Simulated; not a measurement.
Consider this model of amorphous B30O45.

```
CELL_PARAMETERS angstrom
      9.67788     0.00000     0.00000
      0.00000     9.67788     0.00000
      0.00000     0.00000     9.67788
ATOMIC_POSITIONS crystal
  B  0.03291 0.20371 0.85578
  B  0.31981 0.07001 0.57978
  B  0.65614 0.96325 0.58680
  B  0.02526 0.50098 0.55086
  B  0.80285 0.84027 0.41787
  B  0.82546 0.62982 0.08550
  B  0.92566 0.78240 0.89579
  B  0.79546 0.39936 0.19956
  B  0.25711 0.16872 0.99434
  B  0.83344 0.36046 0.82894
  B  0.25980 0.43037 0.54617
  B  0.06569 0.08643 0.61950
  B  0.56371 0.32867 0.29886
  B  0.41406 0.88904 0.23779
  B  0.41014 0.13247 0.20312
  B  0.27011 0.55773 0.02423
  B  0.12495 0.40797 0.34329
  B  0.74513 0.14204 0.73875
  B  0.15306 0.74138 0.91917
  B  0.80640 0.62338 0.55325
  B  0.45182 0.28652 0.52940
  B  0.55995 0.64072 0.67300
  B  0.43998 0.85260 0.63062
  B  0.61908 0.79719 0.09889
  B  0.62322 0.48191 0.86008
  B  0.41598 0.34935 0.94039
  B  0.23764 0.76355 0.14676
  B  0.72659 0.94539 0.90818
  B  0.96812 0.01799 0.38539
  B  0.99226 0.24071 0.24416
  O  0.29655 0.11619 0.11891
  O  0.67095 0.61542 0.58996
  O  0.81570 0.85457 0.84301
  O  0.92408 0.70417 0.01508
  O  0.76769 0.28128 0.73186
  O  0.05124 0.78821 0.82991
  O  0.87992 0.92236 0.32957
  O  0.47668 0.25617 0.21364
  O  0.99571 0.00770 0.52538
  O  0.25357 0.41401 0.40344
  O  0.27955 0.84717 0.25474
  O  0.50419 0.79553 0.18126
  O  0.85181 0.71178 0.45017
  O  0.32450 0.92780 0.59597
  O  0.85713 0.27054 0.21607
  O  0.76596 0.47901 0.87089
  O  0.19648 0.13651 0.59384
  O  0.73381 0.07662 0.61392
  O  0.25187 0.62223 0.15155
  O  0.66161 0.41234 0.23935
  O  0.55471 0.92438 0.67825
  O  0.02758 0.11940 0.30749
  O  0.45822 0.01932 0.27389
  O  0.21478 0.61470 0.90523
  O  0.67918 0.88563 0.47067
  O  0.14903 0.48331 0.61950
  O  0.19048 0.82675 0.02792
  O  0.34662 0.44224 0.02065
  O  0.35473 0.22654 0.90713
  O  0.12297 0.15562 0.95296
  O  0.10045 0.33430 0.22596
  O  0.37593 0.38007 0.60936
  O  0.90802 0.54602 0.61718
  O  0.00218 0.12580 0.73958
  O  0.72255 0.08046 0.86523
  O  0.86775 0.50757 0.14303
  O  0.44434 0.71248 0.62443
  O  0.95943 0.32294 0.88387
  O  0.64420 0.91165 0.01853
  O  0.01223 0.46083 0.41465
  O  0.54896 0.33528 0.43943
  O  0.55325 0.59396 0.80635
  O  0.43466 0.14619 0.54473
  O  0.55095 0.36983 0.90342
  O  0.69370 0.67726 0.10506
```

Methods: PBE, scalar-relativistic without spin-orbit coupling; r2SCAN, scalar-relativistic without spin-orbit coupling. Neutral PBE cell, which sets geometry, pressure and energy: sampling: a 2×2×2 Γ-centred mesh; Fermi-Dirac width 0.02 eV; no spin polarisation.

The cell was made by melting and quenching with the CHGNet potential and then relaxed with DFT. O atoms were pushed apart under 1.9 Å during the dynamics, to hinder bonds among them. The hot cell started wider than the set density and was brought back towards it in steps. It is the lowest in DFT energy of 2 quenches. It is a model cell: composition and starting density were chosen by hand, and all elements were melted together. No dispersion term was used. Its density started from a set value of 1.91 and ended at 1.91 g/cm³. The simulated quench (nominally 130 K/ps over its main leg) is rapid and tends to freeze in more defects than a deposited or slowly cooled glass has. Values belong to this one cell and scatter from quench to quench. The volume was held where the preparation left it.

Task: Give the pressure, the energy against reference phases and the spacing of the highest filled and lowest empty levels.

Result: 
The pressure on a 2×2×2 Γ-centred mesh is 1.85 GPa, the largest force and stress component on that mesh (the relaxation ran on the zone centre alone) comes out as 0.02 eV/Å and 2.2 GPa and the energy relative to B2O3 (P3_121) (lowest mix at this level among the phases computed, not always the ambient ones) is 0.050 eV/atom. The level gap on a 2×2×2 Γ-centred mesh (PBE) is 5.88 eV, the level gap at the zone centre (PBE) is 5.96 eV and the level gap at the zone centre (r2SCAN) comes out as 6.58 eV. The distance between the nearest levels spread over more than a fifth of the atoms or a third of the atoms of their main element (six at least) (PBE, zone centre) is 6.31 eV.

Task: At PBE and the zone centre, how localised are the states just below and above the Fermi level (participation number: the atoms over which a state spreads)?

Result: The highest filled state is spread over 8.3 atoms' worth, largest on O75, with weights by element (charge in smoothed Voronoi cells) O 0.94, B 0.06. The lowest empty state is spread over 34.0 atoms' worth, largest on B24, with weights by element (charge in smoothed Voronoi cells) B 0.56, O 0.44.

At PBE the levels at the filled edge of the gap are localised (band-tail or defect states), and the nearest spread-out levels lie 6.3 eV apart at the zone centre.

Bonds are counted up to B-B 1.97 Å, B-O 1.62 Å, O-O 1.58 Å. Two cations that share two anions don't count as bonded, nor two that share one unless they lie closer than B-B 1.80 Å.
